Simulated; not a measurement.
Start of a relaxation of Mo3Si (1 1 1) on silicon (1 1 1) (film strained to the substrate, faces as cut), prepared with a machine-learned potential:

```xyz
59
Lattice="6.6994 0.0000 0.0057 -3.3497 5.8018 0.1740 -1.0900 3.5161 26.7312" Properties=species:S:1:pos:R:3 pbc="T T T"
Si     5.6462     2.1935     0.2834
Si     1.8774     4.6467     0.4301
Si    -2.1384     4.6410     0.9794
Si     5.4292     1.8831     2.6564
Si     2.0688     3.8495     2.7094
Si    -1.2887     5.7356     2.8841
Si     4.2882     3.7619     3.5777
Si     0.9645     5.7158     3.5947
Si     0.9489     1.8624     3.4573
Si     4.3101     3.6562     5.9343
Si     0.9686     5.5963     5.9657
Si     0.9603     1.7360     5.8382
Si     3.2002     5.5709     6.7599
Si     3.1907     1.6925     6.6384
Si    -0.1515     3.6376     6.6999
Si     3.1999     5.4659     9.1249
Si     3.1813     1.5875     9.0007
Si    -0.1597     3.5370     9.0665
Si     5.4153     1.5662     9.7699
Si     2.0771     3.5040     9.8364
Si    -1.2746     5.4302     9.9532
Si     5.4023     1.4213    12.1164
Si     2.0777     3.3802    12.1901
Si    -1.2909     5.2993    12.3868
Si     4.2774     3.2722    13.0544
Si     0.9810     5.2693    13.1226
Si     0.9071     1.4735    12.8968
Si     4.1480     2.5782    15.3356
Si     1.2254     5.0235    15.4910
Si     0.1132     2.5992    14.7790
Si     3.4914     4.6784    16.2528
Si     0.0330     6.4420    17.6696
Mo    -1.5014     8.3509    16.7192
Mo    -0.7376     4.1172    16.6690
Mo     2.4510     6.9648    16.7340
Si    -3.3004     8.3503    18.9799
Si     3.3996     4.4351    20.4769
Mo     1.7277     6.3753    19.7747
Mo     1.7116     4.4586    18.2118
Mo    -0.7893     7.8491    19.8267
Mo     4.2582     3.0486    18.1938
Mo    -0.7984     4.9327    19.7396
Mo     4.2267     5.9976    18.3148
Si     0.0491     6.3107    22.0214
Si    -3.3034     8.1960    23.6851
Mo     5.0749     4.3681    22.7256
Mo     1.7357     8.2735    21.3353
Mo     2.5489     5.8134    22.7567
Mo    -2.4723     6.8399    21.2913
Mo    -0.7903     8.6981    22.8425
Mo     0.8771     3.9056    21.2022
Si     3.3780     4.3038    24.8307
Si     0.1256     6.0652    26.2387
Mo    -1.5067     8.1938    25.9448
Mo    -1.6438     6.2857    24.2793
Mo    -0.9077     3.7775    25.7612
Mo     0.8739     4.7462    24.1850
Mo     2.6047     6.6280    25.8318
Mo     0.9056     7.6961    24.3054
```

Method: PBE (plane waves to 420 eV, PAW). Scalar-relativistic, without spin–orbit coupling; the runs are not spin-polarised. Its k-point mesh 5×5×1, Fermi–Dirac width 0.05 eV.

Held fixed: cell quantities a, b, gamma; free forces relaxed under 0.04 eV/Å.

Question: What does it relax into, and how much energy is released?

Answer: The energy falls by 1.803 eV, and the end has space group P1.

```xyz
59
Lattice="6.6992 -0.0017 0.0516 -3.3499 5.8000 0.2241 -0.9078 3.8484 26.8209" Properties=species:S:1:pos:R:3 pbc="T T T"
Si     5.5147     1.7679     0.3667
Si     1.7117     4.4591     0.4543
Si    -0.7574     6.4158     0.5260
Si     5.4984     2.1223     2.7270
Si     2.0763     4.1378     2.7911
Si    -1.1673     6.0943     2.8590
Si     4.3649     4.0860     3.4590
Si     1.0164     6.0131     3.7512
Si     1.0094     2.1549     3.4990
Si     4.3484     3.9760     5.8732
Si     1.0036     5.9102     6.0944
Si     0.9890     2.0575     5.8635
Si     3.2592     5.8649     6.8094
Si     3.2152     2.0249     6.6456
Si    -0.1514     3.9524     6.7267
Si     3.2487     5.7691     9.1740
Si     3.1837     1.9025     9.0107
Si    -0.1637     3.8584     9.1041
Si     5.4194     1.8553     9.7417
Si     2.0943     3.8261     9.8377
Si    -1.2633     5.7480    10.0592
Si     5.3913     1.7264    12.0741
Si     2.1038     3.7123    12.1857
Si    -1.2675     5.6085    12.4967
Si     4.3037     3.5618    13.0713
Si     1.0283     5.5651    13.1856
Si     0.8841     1.8237    12.8469
Si     4.3491     2.8383    15.3586
Si     1.3088     5.3154    15.5745
Si     0.3493     2.5574    15.0127
Si     3.6060     4.8238    16.4741
Si     0.1600     6.4719    17.9486
Mo    -1.3465     8.4210    17.0497
Mo    -0.5457     4.2007    16.8956
Mo     2.4753     7.0976    17.0546
Si    -3.1554     8.4183    19.2592
Si     3.5323     4.4873    20.6533
Mo     1.8661     6.4423    20.0145
Mo     1.8897     4.4829    18.4597
Mo    -0.6434     7.9023    20.0869
Mo     4.4221     3.1396    18.4466
Mo    -0.6654     4.9973    19.9476
Mo     4.3388     6.0873    18.5474
Si     0.1737     6.3484    22.1765
Si    -3.1949     8.2177    23.7405
Mo     5.1846     4.3709    22.8833
Mo     1.8501     8.3082    21.5415
Mo     2.6854     5.8302    22.9178
Mo    -2.3345     6.8686    21.4657
Mo    -0.6770     8.7453    23.0184
Mo     1.0135     3.9634    21.3518
Si     3.4938     4.2907    25.0149
Si     0.1369     6.1669    26.3536
Mo    -1.5223     8.2025    25.9663
Mo    -1.5213     6.2893    24.3148
Mo    -0.7693     3.7419    25.7844
Mo     0.9589     4.7907    24.2708
Mo     2.7154     6.6206    25.9323
Mo     1.0157     7.6863    24.3964
```
